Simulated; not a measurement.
**SnS, pressure series**

Take SnS (space group Cmcm, No. 63; a molecular crystal) as the base.

```yaml
crystal:
  lattice:
    - [2.02734, -5.67367, 0.00000]
    - [2.02734, 5.67367, 0.00000]
    - [0.00000, 0.00000, 4.05987]
  atoms:
    - { symbol: Sn, position: [0.87689, 0.12311, 0.25000] }
    - { symbol: Sn, position: [0.12311, 0.87689, 0.75000] }
    - { symbol: S, position: [0.64788, 0.35212, 0.25000] }
    - { symbol: S, position: [0.35212, 0.64788, 0.75000] }
```

Cell and atoms are relaxed at each pressure.

Level of theory: PBE-D3(BJ) (plane waves to 420 eV, PAW, no SOC), earlier PAW set.

Notes on the quantities. enthalpy: H = E + PV relative to the base's energy.

| change | volume per atom | enthalpy | band gap |
|---|---|---|---|
| base | 23.35 Å³ | – | 0.18 eV |
| pressure −2 GPa | 24.91 Å³ | -0.30 eV/atom | 0.38 eV |
| pressure −1 GPa | 23.99 Å³ | -0.15 eV/atom | 0.27 eV |
| pressure 3 GPa | 22.00 Å³ | +0.42 eV/atom | zero |
| pressure 7 GPa | 20.77 Å³ | +0.96 eV/atom | zero |
| pressure 15 GPa | 19.13 Å³ | +1.95 eV/atom | zero |
| pressure 30 GPa | 17.20 Å³ | +3.64 eV/atom | zero |
| pressure 75 GPa | 14.07 Å³ | +7.99 eV/atom | zero |
| pressure 100 GPa | 13.12 Å³ | +10.11 eV/atom | zero |

A case with no gap was solved on a k-mesh chosen for an insulator, which is coarse for it. From pressure 75 GPa on, the axis ratios lie over 15 % from the base's, so the cell there is far from its starting form. Load acts through the strain it causes; cell and atoms are relaxed under it. Whether these cells are dynamically stable was not tested. No other phases were tried under pressure. The final runs are not spin-polarised. The D3 term's C6 switches between coordination references near this geometry, which can add small steps to energies. The zero or small gap of SnS can change with the level of theory.

The program is a code for electronic structure.
